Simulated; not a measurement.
Data:

```
CELL_PARAMETERS angstrom
      4.79887     0.00000     0.00000
      0.00000     4.79887     0.00000
      0.00000     0.00000     4.79887
ATOMIC_POSITIONS crystal
  Ca 0.50000 0.00000 0.50000
  Ca 0.00000 0.50000 0.50000
  Ca 0.50000 0.50000 0.00000
  Pb 0.00000 0.00000 0.00000
  O  0.50000 0.50000 0.50000
```

All values below come from PBEsol, rigid bands (plane waves, PAW, scalar-relativistic). Cell: cell and atoms relaxed with PBEsol.

Task: Is this a good metal at this level?

Result: Not a good metal: it has very few carriers at the Fermi level. No gap shows at this level, but r2SCAN opens one on the same cell, so the missing gap may be the functional's error (that test had no spin-orbit coupling). N(E_F) = 0.031 states/eV a cell at 300 K and the Drude plasma energy along the best axis is 0.44 eV, against 9 to 13 eV for Cu, Ag and Al at such levels. Both values for this cell are rough, since a 10×10×10 k-mesh barely resolves so small a Fermi surface.

Spin-orbit coupling is left out; it can open or close a small gap.

Formula and space group known from diffraction (Crystallography Open Database), not checked to be the room-temperature form: Ca3PbO (Pm-3m).
